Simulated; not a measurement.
# ZnSnP2: response to strain

Base system: ZnSnP$_{2}$ in the chalcopyrite structure (space group I-42d, No. 122).

```
CELL_PARAMETERS angstrom
     -2.85117     2.85117     5.71777
      2.85117    -2.85117     5.71777
      2.85117     2.85117    -5.71777
ATOMIC_POSITIONS crystal
  Zn 0.75000 0.25000 0.50000
  Zn 0.00000 0.00000 0.00000
  Sn 0.25000 0.75000 0.50000
  Sn 0.50000 0.50000 0.00000
  P  0.10277 0.12500 0.47777
  P  0.64723 0.62500 0.52223
  P  0.37500 0.89723 0.02223
  P  0.87500 0.35277 0.97777
```

Cartesian axes are those of the cell as printed.

Strains are applied to the cell and any free atomic positions relax; under biaxial strain the out-of-plane vector relaxes too.

Levels (PAW): PBE (420 eV, scalar-relativistic without spin-orbit coupling); r2SCAN (500 eV, no spin-orbit coupling).

The base cell above is that of PBE; each level relaxes its own structures.

```tsv
case	band gap, PBE	band gap, r2SCAN
biaxial strain −4.55 %, plane normal [001], relaxed out of plane	0.67 eV	…
strain tensor (xx, yy, zz, yz, xz, xy) = (+0.60, +0.50, −1.82, −1.50, +0.58, −1.07) %	0.56 eV	1.11 eV
strain tensor (xx, yy, zz, yz, xz, xy) = (−1.32, +0.64, +0.14, −0.39, −0.96, +0.77) %	0.59 eV	…
```

Problem. Some entries are withheld; estimate them.

Solution. 
- biaxial strain −4.55 %, plane normal [001], relaxed out of plane, band gap, r2SCAN: 1.08 eV
- strain tensor (xx, yy, zz, yz, xz, xy) = (−1.32, +0.64, +0.14, −0.39, −0.96, +0.77) %, band gap, r2SCAN: 1.14 eV

PBE lies below r2SCAN in every row, by 0.41 eV to 0.56 eV. They disagree on the order of strain tensor (xx, yy, zz, yz, xz, xy) = (+0.60, +0.50, −1.82, −1.50, +0.58, −1.07) % and biaxial strain −4.55 %, plane normal [001], relaxed out of plane and of 1 more pair.

No phonon test of stability was made.
